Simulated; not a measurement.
Consider AlN in the rock salt structure (space group Fm-3m, No. 225; a = 4.045 Å; a cell from a computed database, its experimental status unchecked). Axes: x, y, z lie along the cube axes.

The change: the cell is stretched by 5.02 % along y with no lateral relaxation, atoms relaxed at fixed cell.

Levels (PAW): PBEsol (420 eV, scalar-relativistic without spin-orbit coupling); r2SCAN (500 eV, spin-orbit coupling left out).

The geometry is relaxed with PBEsol.

| Property | Result |
|---|---|
| PBEsol smallest direct gap | 4.70 eV |
| PBEsol gap character | indirect, Γ → X |
| PBEsol electron mass | 0.55 mₑ along k, 0.33 mₑ across (at X) |
| PBEsol hole mass | 0.27 mₑ along y, 0.98 mₑ across (at Γ) |

### Question
How does going to r2SCAN change the smallest direct gap, gap character, electron mass and hole mass?

### Answer
The smallest direct gap rises by 0.78 eV, from 4.70 eV to 5.48 eV; the gap character stays indirect, Γ → X; the electron mass goes from 0.55 mₑ along k, 0.33 mₑ across (at X) to 0.54 mₑ along k, 0.33 mₑ across (at X); the hole mass becomes 0.27 mₑ along y, 0.97 mₑ across (at Γ) (PBEsol: 0.27 mₑ along y, 0.98 mₑ across (at Γ)).

Single points use the geometry relaxed with PBEsol. The cells carry an imposed strain or load. Effective masses come from finite differences of ±0.01 Å⁻¹. Along k means along the line from Γ to the band edge. No phonon test of stability was made. This is not the structure that AlN has at room temperature and ambient pressure. k-point labels follow each cell's own Brillouin zone.
